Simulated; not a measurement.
Start of a relaxation of hexagonal WC (1 0 0) on cubic SrTiO3 (0 0 1) (film strained to the substrate, started from cuts of the bulks and a machine-learned relaxation; slabs Sr4O10Ti3 and W8C8, which can lie off the formulas), prepared with a machine-learned potential:

```xyz
33
Lattice="3.9368 0.0000 -0.0009 0.0000 3.9368 -0.0017 -0.3333 -1.6514 26.5731" Properties=species:S:1:pos:R:3 pbc="T T T"
Sr    -0.0128     0.0099     1.3843
O      1.9818     1.9488     1.4488
Sr     0.0001    -0.0039     5.3309
Ti     1.9684     1.9644     3.2835
O      0.0082     1.9543     3.3968
O      1.9772    -0.0133     3.3974
O      1.9799     1.9531     5.4046
Sr     0.0068    -0.0088     9.2903
Ti     1.9677     1.9658     7.3144
O      0.0148     1.9460     7.3783
O      1.9880    -0.0174     7.3786
O      1.9771     1.9595     9.3529
Sr     0.0009     0.0034    13.1369
Ti     1.9741     1.9646    11.3373
O      0.0058     1.9652    11.3310
O      1.9725    -0.0039    11.3316
O      1.9755     1.9672    13.2768
W      2.7570     1.1192    16.6121
W      0.7892    -0.8500    16.6146
C      2.7573    -0.8483    17.3912
C      0.7884     1.1196    17.3908
W     -0.1978     2.1086    19.1484
W      1.7712     0.1408    19.1488
C     -0.1972     0.1412    20.0509
C      1.7707     2.1100    20.0496
W      0.7866    -0.8425    21.8083
W      2.7560     1.1269    21.8070
C      0.7901     1.1240    22.6994
C      2.7537    -0.8397    22.7013
W      1.7713     0.1439    24.5044
W     -0.1936     2.1077    24.4796
C      1.7783     2.1170    25.3165
C     -0.2002     0.1353    25.3182
```

Computed with PBE (plane waves to 420 eV, PAW). No spin–orbit coupling; the runs are not spin-polarised. Its k-point mesh 8×8×1, Fermi–Dirac width 0.05 eV.

Held fixed: cell quantities a, b, gamma; free forces relaxed under 0.04 eV/Å.

What does it relax into, and how much energy is released?

The energy falls by 2.172 eV, and the end has space group P1.

```xyz
33
Lattice="3.9364 0.0003 -0.0527 0.0004 3.9364 0.0533 -0.6831 -1.2799 26.3444" Properties=species:S:1:pos:R:3 pbc="T T T"
Sr    -0.0345     0.0252     1.0090
O      1.9976     1.9254     1.3401
Sr     0.0704    -0.0843     5.0913
Ti     2.0023     1.9217     3.1122
O      0.0507     1.8998     3.4049
O      2.0225    -0.0641     3.3519
O      2.0486     1.8740     5.4634
Sr     0.1317    -0.1467     9.2058
Ti     2.0713     1.8509     7.2450
O      0.1103     1.8433     7.5516
O      2.0784    -0.1247     7.4987
O      2.1084     1.8132     9.5979
Sr     0.1920    -0.2078    13.3160
Ti     2.1322     1.7891    11.3690
O      0.1717     1.7813    11.7150
O      2.1393    -0.1871    11.6620
O      2.1820     1.7375    14.1054
W      2.2099     1.7077    16.0023
W      0.2476    -0.2666    16.4737
C      2.2249    -0.2761    17.1354
C      0.2577     1.6922    17.1883
W     -0.7012     2.6538    18.9620
W      1.2637     0.6827    18.9091
C     -0.6958     0.6770    19.8196
C      1.2821     2.6357    19.8199
W      0.3169    -0.3353    21.5002
W      2.2849     1.6327    21.4989
C      0.3308     1.6186    22.4028
C      2.2938    -0.3444    22.3496
W      1.3392     0.6093    24.0987
W     -0.6275     2.5772    24.1325
C      1.3427     2.5776    24.8670
C     -0.6288     0.6076    24.8668
```
